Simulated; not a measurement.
A structure of tetragonal ZrO2 with two La and one O vacancy, 48 sites off equilibrium:

```xyz
47
Lattice="7.2421 7.2421 0.0000 -7.2421 7.2421 0.0000 0.0000 0.0000 5.2829" Properties=species:S:1:pos:R:3 pbc="T T T"
La    -1.8105     5.4841     2.6907
La    -1.8105     9.0001     2.6907
Zr     1.7343     1.8223     2.6248
Zr     1.8868     5.4197     2.6248
Zr     1.8868     9.0645     2.6248
Zr    -5.5078     5.4198     2.6248
Zr     5.4316     5.4101     2.5901
Zr    -1.8105     1.8320     2.5901
Zr    -3.6247     3.6700     0.0035
Zr    -3.9086     7.2421    -0.0726
Zr    -0.0849     0.0000     0.0161
Zr     0.0036     3.6700     0.0035
Zr     0.2876     7.2421    -0.0726
Zr     0.0036    10.8142     0.0035
Zr     3.6174     3.5721     0.0035
Zr     3.7060     7.2421     0.0161
O     -1.8105     3.5401     1.4635
O     -5.4936     7.2421     1.4989
O      1.8105     3.6211     1.5533
O      1.8726     7.2421     1.4989
O      1.8105    10.8632     1.5533
O     -1.8105    10.9441     1.4635
O      5.4316     7.2421     1.5238
O     -1.8105     3.7202     4.2212
O     -1.8105     7.2421     4.7640
O     -5.6678     7.2421     4.0847
O      1.8105     3.6211     4.2064
O      2.0467     7.2421     4.0847
O      1.8105    10.8632     4.2064
O     -1.8105    10.7640     4.2212
O      5.4316     7.2421     4.1332
O     -3.6579     5.4941     1.1108
O     -3.6579     8.9901     1.1108
O      0.0236     1.8116     1.0270
O      0.0368     5.4941     1.1108
O      0.0368     8.9901     1.1108
O      0.0236    12.6726     1.0270
O      3.5974     5.4305     1.0270
O      3.5974     9.0537     1.0270
O     -3.8211     5.5302     3.8289
O     -3.8211     8.9541     3.8289
O     -0.0602     1.9358     3.6822
O      0.2001     5.5301     3.8289
O      0.2001     8.9541     3.8289
O     -0.0602    12.5484     3.6822
O      3.6812     5.3063     3.6822
O      3.6812     9.1779     3.6822
```

Level of theory: PBE (plane waves to 420 eV, PAW). Scalar-relativistic, without spin–orbit coupling. Its k-point mesh 2×2×4, Fermi–Dirac width 0.01 eV.

Q: What forces act on the atoms (eV/Å, in the order given), and what is the pressure?

A: 
| atom | Fx | Fy | Fz |
|---|---|---|---|
| La1 | 0.000 | -0.085 | -0.002 |
| La2 | 0.000 | 0.085 | -0.002 |
| Zr3 | 0.043 | 0.052 | 0.061 |
| Zr4 | -0.043 | -0.052 | 0.061 |
| Zr5 | -0.043 | 0.052 | 0.061 |
| Zr6 | 0.043 | -0.052 | 0.061 |
| Zr7 | 0.000 | -0.228 | 0.062 |
| Zr8 | 0.000 | 0.228 | 0.062 |
| Zr9 | -0.084 | 0.072 | -0.081 |
| Zr10 | 0.053 | 0.000 | -0.133 |
| Zr11 | 0.160 | 0.000 | -0.115 |
| Zr12 | 0.084 | 0.072 | -0.081 |
| Zr13 | -0.053 | 0.000 | -0.133 |
| Zr14 | 0.084 | -0.072 | -0.081 |
| Zr15 | -0.084 | -0.072 | -0.081 |
| Zr16 | -0.160 | 0.000 | -0.115 |
| O17 | 0.000 | -0.137 | 0.139 |
| O18 | 0.067 | 0.000 | 0.084 |
| O19 | 0.000 | 0.000 | 0.189 |
| O20 | -0.067 | 0.000 | 0.084 |
| O21 | 0.000 | 0.000 | 0.189 |
| O22 | 0.000 | 0.137 | 0.139 |
| O23 | 0.000 | 0.000 | 0.123 |
| O24 | 0.000 | 0.026 | 0.140 |
| O25 | 0.000 | 0.000 | 0.191 |
| O26 | 0.108 | 0.000 | 0.219 |
| O27 | 0.000 | 0.000 | 0.132 |
| O28 | -0.108 | 0.000 | 0.219 |
| O29 | 0.000 | 0.000 | 0.132 |
| O30 | 0.000 | -0.026 | 0.140 |
| O31 | 0.000 | 0.000 | 0.322 |
| O32 | -0.130 | 0.082 | -0.086 |
| O33 | -0.130 | -0.082 | -0.086 |
| O34 | -0.058 | -0.067 | -0.095 |
| O35 | 0.130 | 0.082 | -0.086 |
| O36 | 0.130 | -0.082 | -0.086 |
| O37 | -0.058 | 0.067 | -0.095 |
| O38 | 0.058 | 0.067 | -0.095 |
| O39 | 0.058 | -0.067 | -0.095 |
| O40 | -0.138 | 0.116 | -0.080 |
| O41 | -0.138 | -0.116 | -0.080 |
| O42 | -0.112 | -0.012 | -0.236 |
| O43 | 0.138 | 0.116 | -0.080 |
| O44 | 0.138 | -0.116 | -0.080 |
| O45 | -0.112 | 0.012 | -0.236 |
| O46 | 0.112 | 0.012 | -0.236 |
| O47 | 0.112 | -0.012 | -0.236 |

Pressure: 4.22 GPa.
